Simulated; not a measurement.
Start of a relaxation of cubic SrTiO3 (1 1 0) on silicon (1 1 0) (film strained to the substrate, started from cuts of the bulks and a machine-learned relaxation; slabs Si16 and Sr3Ti3O11, which can lie off the formulas), prepared with a machine-learned potential:

```yaml
crystal:
  lattice:
    - [3.86787, 0.00000, -0.01951]
    - [3.86787, 5.47000, 0.00499]
    - [-1.74047, -0.34159, 24.98353]
  atoms:
    - { symbol: Si, position: [0.27738, 0.53575, 0.10816] }
    - { symbol: Si, position: [0.53645, 0.77964, 0.10788] }
    - { symbol: Si, position: [0.27485, 0.02913, 0.03094] }
    - { symbol: Si, position: [0.47197, 0.29445, 0.02868] }
    - { symbol: Si, position: [0.34190, 0.53584, 0.26181] }
    - { symbol: Si, position: [0.59202, 0.78583, 0.26182] }
    - { symbol: Si, position: [0.30986, 0.03395, 0.18452] }
    - { symbol: Si, position: [0.56079, 0.28329, 0.18445] }
    - { symbol: Si, position: [0.41944, 0.54139, 0.41661] }
    - { symbol: Si, position: [0.66985, 0.79123, 0.41674] }
    - { symbol: Si, position: [0.37800, 0.03833, 0.33912] }
    - { symbol: Si, position: [0.62790, 0.28850, 0.33902] }
    - { symbol: Si, position: [0.54964, 0.54192, 0.57038] }
    - { symbol: Si, position: [0.74170, 0.80905, 0.57257] }
    - { symbol: Si, position: [0.46062, 0.04790, 0.49337] }
    - { symbol: Si, position: [0.72000, 0.29068, 0.49293] }
    - { symbol: Sr, position: [0.75688, 0.17111, 0.68680] }
    - { symbol: Ti, position: [0.75444, 0.67162, 0.68770] }
    - { symbol: O, position: [0.86108, 0.42880, 0.62750] }
    - { symbol: O, position: [0.51619, 0.93789, 0.63110] }
    - { symbol: O, position: [0.23578, 0.67476, 0.69296] }
    - { symbol: Sr, position: [0.29553, 0.67802, 0.80125] }
    - { symbol: Ti, position: [0.29532, 0.17682, 0.80006] }
    - { symbol: O, position: [0.51168, 0.91997, 0.74480] }
    - { symbol: O, position: [0.02788, 0.41587, 0.74177] }
    - { symbol: O, position: [0.79044, 0.17703, 0.80006] }
    - { symbol: Sr, position: [0.85519, 0.18313, 0.90779] }
    - { symbol: Ti, position: [0.86432, 0.68039, 0.91625] }
    - { symbol: O, position: [0.04980, 0.43446, 0.85544] }
    - { symbol: O, position: [0.56365, 0.93713, 0.85836] }
    - { symbol: O, position: [0.33106, 0.68050, 0.90752] }
    - { symbol: O, position: [0.53130, 0.91684, 0.97311] }
    - { symbol: O, position: [0.20511, 0.41518, 0.96914] }
```

All values below come from PBE (plane waves to 420 eV, PAW). No spin–orbit coupling; the runs are not spin-polarised. Its k-point mesh 7×4×1, Fermi–Dirac width 0.05 eV.

Held fixed: cell quantities a, b, gamma; free forces relaxed under 0.04 eV/Å.

What does it relax into, and how much energy is released?

The energy falls by 0.279 eV, and the end has space group P1.

```yaml
crystal:
  lattice:
    - [3.86785, 0.00002, -0.02351]
    - [3.86795, 5.46991, 0.01954]
    - [-1.76704, -0.25623, 24.83260]
  atoms:
    - { symbol: Si, position: [0.29582, 0.54817, 0.10692] }
    - { symbol: Si, position: [0.54627, 0.79259, 0.10706] }
    - { symbol: Si, position: [0.27978, 0.03981, 0.02977] }
    - { symbol: Si, position: [0.48797, 0.29880, 0.02964] }
    - { symbol: Si, position: [0.37086, 0.54731, 0.26155] }
    - { symbol: Si, position: [0.62112, 0.79697, 0.26164] }
    - { symbol: Si, position: [0.33226, 0.04755, 0.18400] }
    - { symbol: Si, position: [0.58435, 0.29508, 0.18389] }
    - { symbol: Si, position: [0.44524, 0.55017, 0.41699] }
    - { symbol: Si, position: [0.69769, 0.79743, 0.41715] }
    - { symbol: Si, position: [0.40855, 0.04817, 0.33951] }
    - { symbol: Si, position: [0.65877, 0.29779, 0.33938] }
    - { symbol: Si, position: [0.53355, 0.55047, 0.57001] }
    - { symbol: Si, position: [0.76036, 0.79921, 0.57027] }
    - { symbol: Si, position: [0.48282, 0.05296, 0.49398] }
    - { symbol: Si, position: [0.73495, 0.29604, 0.49370] }
    - { symbol: Sr, position: [0.72479, 0.16750, 0.68727] }
    - { symbol: Ti, position: [0.72407, 0.66752, 0.68947] }
    - { symbol: O, position: [0.81883, 0.42845, 0.62894] }
    - { symbol: O, position: [0.54173, 0.91738, 0.62998] }
    - { symbol: O, position: [0.21921, 0.66787, 0.69523] }
    - { symbol: Sr, position: [0.27496, 0.66798, 0.80141] }
    - { symbol: Ti, position: [0.27508, 0.16774, 0.80036] }
    - { symbol: O, position: [0.47984, 0.92107, 0.74345] }
    - { symbol: O, position: [0.01305, 0.40947, 0.74235] }
    - { symbol: O, position: [0.77271, 0.16846, 0.80030] }
    - { symbol: Sr, position: [0.82607, 0.16950, 0.90681] }
    - { symbol: Ti, position: [0.83055, 0.66924, 0.91550] }
    - { symbol: O, position: [0.04360, 0.41655, 0.85740] }
    - { symbol: O, position: [0.55583, 0.92321, 0.85789] }
    - { symbol: O, position: [0.32412, 0.66926, 0.90655] }
    - { symbol: O, position: [0.50448, 0.91495, 0.97130] }
    - { symbol: O, position: [0.20880, 0.42171, 0.97098] }
```
